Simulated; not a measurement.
Worked example: self-consistent single point of HfNi (Cm, 4 atoms in the cell) in the unnamed code.

Method of the run: PBEsol, default PAW files made with PBE (plane waves; the unnamed code).

```
HfNi
1.0
    1.59292    -4.89236     0.00000
    1.59292     4.89236     0.00000
    0.00000     0.00000     4.01472
Hf Ni
2 2
Cartesian
  1.59292  -3.53238   3.06104
  1.59292   3.53238   1.00368
  1.59292  -0.82436   3.01104
  1.59292   0.82436   1.00368
```

Reference input (self-consistent single point, DFT, PBEsol, plane waves, default PAW files made with PBE): basis.ecutwfc = 30.9 Ry; kpoints.mp_grid.grid = 9 9 7; hamiltonian.xc = pbesol; hamiltonian.pseudopotentials = {kind: paw} (the program's default PAW files); scf.occupations.method = gaussian; scf.occupations.width = 0.0073 Ry. This run's input differs from it in these lines:

Unnamed-code input:
```diff
@@ -13,3 +13,3 @@
 kpoints:
-  mp_grid: { grid: [9, 9, 7] }
+  mp_grid: { grid: [7, 7, 5] }
 hamiltonian:
@@ -18,3 +18,3 @@
 scf:
-  occupations: { method: gaussian, width: 0.0073 Ry }
+  occupations: { method: tetrahedron }
 output:
```

The program printed (abridged):

```
SCF iter   1: F=—  HF=-42808.086535 eV  |F-HF|=—  |Δ(HF+E_count)|=         —  Δρ=3.43e-2  dr2=5.16e-1  ethr=1.77e-3  ⟨swp⟩=5.0  Hψ=11763  notcnv=0  defer=43
all-band conjugate gradients solve this SCF's bands
preconditioner: auto → Kerker (q_TF=auto, 2.888 Å⁻¹)
SCF iter   2: F=—  HF=-42808.179053 eV  |F-HF|=—  |Δ(HF+E_count)|=   9.25e-2  Δρ=5.57e-2  dr2=1.39e0  ethr=5.86e-4  ⟨swp⟩=3.0  Hψ=8633  notcnv=0  defer=162  recentre
SCF iter   3: F=—  HF=-42808.040952 eV  |F-HF|=—  |Δ(HF+E_count)|=   1.38e-1  Δρ=3.66e-3  dr2=9.84e-3  ethr=5.86e-4  ⟨swp⟩=2.9  Hψ=5390  notcnv=0  defer=162
   [... lines left out ...]
SCF iter   9: F=—  HF=-42808.039013 eV  |F-HF|=—  |Δ(HF+E_count)|=   4.51e-7  Δρ=2.46e-5  dr2=2.83e-7  ethr=9.05e-8  ⟨swp⟩=2.0  Hψ=4421  notcnv=0  defer=151
SCF iter  10: F=-42808.039015 eV  HF=-42808.039015 eV  |F-HF|=8.69e-8  |Δ(HF+E_count)|=   1.62e-6  Δρ=1.45e-5  dr2=9.39e-8  ethr=1.14e-10  ⟨swp⟩=8.8  Hψ=18779  notcnv=0
the band table was not solved further: it holds the bands as the self-consistency loop left them (on a frozen-density pass, as that pass's own solve left …
SCF 1 converged in 10 iterations: F = -42808.039015 eV  dr2 = 9.39e-8
Stability not checked (fill_not_monotonic)
Free energy (F): -42808.039015 eV
Internal energy: -42808.039004 eV  (E = F + TS)
E sigma→0 (E₀):  -42808.039015 eV
Entropy (-TS):   -0.000011 eV (-0.003 meV/atom)
Fermi energy:    20.525010 eV
--- Forces (eV/Å), atoms counted from 1 ---
  atom   1  Hf     0.00000000     0.11427394    -0.39851928
  atom   2  Hf     0.00000000    -0.10708934     0.11779933
  atom   3  Ni     0.00000000     0.03727767     0.04302516
  atom   4  Ni     0.00000000    -0.04442453     0.23768454
--- Stress (GPa, compression-positive) ---
        0.612383       0.000000       0.000000
        0.000000       0.308180       0.146650
        0.000000       0.146649       1.840965
  P = ⅓ Tr σ = 0.9205 GPa (9.205 kbar)
  The stress holds the Pulay correction. Without it, at fixed plane waves, as pw.x and ABINIT print it: P = 0.8616 GPa
```

The run converged in 10 iterations. Against the reference run the free energy stays essentially unchanged (within 1 meV/atom), the pressure stays near 0.92 GPa while the xx stress (positive for compression) goes from 1.60 to 0.61 GPa and the largest force moves little (0.422 to 0.415 eV/Å). The shift in stress is numerical, not a property of HfNi: the k-mesh and the occupation method changed together, and with tetrahedron occupations in a metal the printed forces and stress need not agree with the energy. A smearing scheme is the better choice for them.

The starting cell comes from a database of computed structures (which also holds hypothetical and non-ambient phases and stackings), without a prior relaxation at this level. Its lattice was rescaled by up to half a per cent. One atom was moved a little off its site on purpose. Spin polarisation is off. The unnamed code's pressure includes its estimate of the finite-basis (Pulay) stress.
